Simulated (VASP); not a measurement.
**HfN: transverse stress against strain**

HfN (rock salt, Fm-3m, 11.318 Å³/atom and stress up to 0.17 GPa in the relaxed cell, cube axes along x, y and z) under an equal strain ε along x and y, with z held. PBEsol in VASP (plane waves, PAW), 600 eV, 18×18×18 Γ-centred mesh, Methfessel-Paxton smearing 0.10 eV; ions are relaxed, or left where forces stay under 0.02 eV/Å, within the symmetry of each cell. Stress is positive for a compressed cell.

Here s stands for strain and y for stress zz.

| strain (%) | stress zz (GPa) |
|---|---|
| -3.00 | ? |
| -1.50 | 3.53 |
| -1.00 | 2.24 |
| -0.50 | 1.02 |
| 0.00 | -0.17 |
| 0.50 | -1.36 |
| 1.00 | -2.57 |
| 1.50 | -3.77 |

Fit y of the 7 rows that show it with a straight line. Means: s 0, y -0.154. About the means, the sum of products is -16.950 and the sum of squares of s is 7.0000; the slope is their ratio. Least squares gives y = -0.154 - 2.4214·s. Residuals (row less fit): 0.052, -0.027, -0.037, -0.016, 0.005, 0.005, 0.016; standard error 0.033 (degrees of freedom: 5). The slope gives the elastic constant 2C12 = about 240 GPa.

Problem. Estimate the missing y (s = -3.00); what did the run itself give?

Solution. y = -0.154 - 2.4214 × (-3.0) = 7.110 GPa. The calculation gives 7.33 GPa, 0.220 GPa above the prediction (2.0 % of the range of y in the table once this row is filled in). The row lies outside the fitted rows, so this is an extrapolation. From the scatter of the fitted rows alone, a prediction at this place has a standard error of 0.051 GPa, so the miss is 4.3 times that.

A polynomial of degree 2 through the 12 other runs of the series gives 7.51 there, above the run's 7.33, so a quadratic term alone doesn't account for the miss; higher terms or, in a metal, noise of the mesh can play a part. In a metal these values are sensitive to mesh and smearing; energies are taken to zero smearing, stresses follow the free energy. For HfN: the electron count is odd and the run is not spin-polarised, which forces a metal. Rows are the converged runs of the series near zero and its far end; series whose fitted rows scatter by over a few per cent of the range, as at a crossing or softening among them, aren't shown in this form, nor equations of state whose B0' disagrees with the runs' pressures. Most that stay on the fit to the last digits aren't either.
